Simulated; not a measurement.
Consider Ni$_{2}$Si (space group Pnma, No. 62; a = 5.021 Å, b = 3.731 Å, c = 7.076 Å; non-magnetic). Axes: x, y, z lie along a, b, c of the conventional cell.

All numbers come from DFT with PBE, PAW potentials and a 420 eV plane-wave cutoff, no spin-orbit coupling, earlier PAW set.

For the base:

- Shortest interatomic distance = 231.1 pm
- Pressure = 0.0 GPa

Now apply this change: strain tensor (xx, yy, zz, yz, xz, xy) = (+0.37, +0.59, −0.79, −0.27, −0.21, −0.21) %, atoms relaxed at fixed cell.

Question: How does this affect the shortest interatomic distance, energy relative to the base and pressure?

Answer: The shortest interatomic distance decreases by 1.41 pm to 229.6 pm; the energy grows by 0.8 meV/atom; the pressure (mean of the normal stresses, compression positive) goes from zero to -0.2 GPa.

Without a gap, meshes like the base's 8×10×6 leave anisotropic stresses uncertain by several tenths of a GPa, and small strain energies with them. Stability against distortions was not tested. Seeded moments were not kept for the base. All final runs are without spin polarisation.
